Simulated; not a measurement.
Band offset of InP/MgSe (10-10) on InP by the potential line-up, from a (10-10) superlattice of 4 layers of InP and 4 of MgSe (both in the wurtzite type), in-plane lattice that of InP; the cell holds In8P8Mg8Se8 (InP and MgSe held in this type, which need not be the stable form). Offsets are the edge of MgSe less that of InP.

Methods: PBE (plane waves to 420 eV, PAW); HSE06 (plane waves to 420 eV, PAW). Geometries and values that name no level are of the first. Spin–orbit coupling is left out; PBE gaps are too small against experiment. Its k-point mesh 6×4×1, Fermi–Dirac width 0.01 eV. HSE06 ran on meshes of its own (5×3×3); its edges and gaps are taken over the mesh and over extra points off it, mostly where PBE has its edges.

```
quantity (eV)                                          InP    MgSe
---------------------------------------------------  -----  ------
valence edge over the bulk's mean potential (HSE06)  2.852  -0.343
conduction edge over the same (HSE06)                4.104   3.209
```

In the superlattice the mean electrostatic potential energy in MgSe lies +1.745 eV against that in InP (PBE).

**Question.** Work out the offsets and the type of alignment.

**Answer.** Valence: -0.343 − (2.852) + (+1.745) = -1.45 eV. Conduction: 3.209 − (4.104) + (+1.745) = +0.85 eV. The junction is type I (straddling).
